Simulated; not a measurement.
The reference is Ba in the bcc (W type) structure (space group Im-3m, No. 229; a = 5.0241 Å; relaxed with 0.1 eV smearing). Axes: x, y, z lie along the cube axes.

Computed with PBE, no SOC.

Strains are applied to the cell and any free atomic positions relax.

One change was made to it. Results:

| quantity | base | after |
|---|---|---|
| energy relative to the base (free energy F) | 0 meV/atom | +1.3 meV/atom |
| pressure (mean of the normal stresses, compression positive) | 0.0 GPa | -0.2 GPa |
| band gap | zero | zero |

Q: Which of these changes matches the shifts?
A. uniaxial strain ε_zz = +0.50 %
B. uniaxial strain ε_zz = +2.50 %
C. uniaxial strain ε_zz = −0.50 %

A: B, uniaxial strain ε_zz = +2.50 %. For comparison, the energy relative to the base in the other runs: uniaxial strain ε_zz = −0.50 % gives +0.1 meV/atom; uniaxial strain ε_zz = +0.50 % gives +0.1 meV/atom.

Stability against distortions was not tested.
